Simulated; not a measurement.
```
CELL_PARAMETERS angstrom
      0.00000     2.86650     2.77076
      2.86650     0.00000     2.77076
      2.86650     2.86650     0.00000
ATOMIC_POSITIONS crystal
  Se 0.75000 0.75000 0.75000
  Zn 0.00000 0.00000 0.00000
```

No spin polarisation.

Computed with PBE, PAW, 420 eV (spin-orbit coupling left out). Settings: 10×10×10 k-points, 0.05 eV Fermi–Dirac smearing.

### Question
Estimate the hole mass.

### Answer
0.099 mₑ along z, 0.59 mₑ across (at Γ).

### Question
What is the computed pressure (mean of the normal stresses, compression positive)?

### Answer
2.05 GPa.

The levels and masses belong to the bands next to the band gap. The cells carry an imposed strain or load. Masses are band curvatures over ±0.01 Å⁻¹ around the edge. Whether these cells are dynamically stable was not tested. The cell was made from ZnSe in the zinc blende structure (space group F-43m, No. 216) by this change: uniaxial strain ε_zz = −3.34 %.
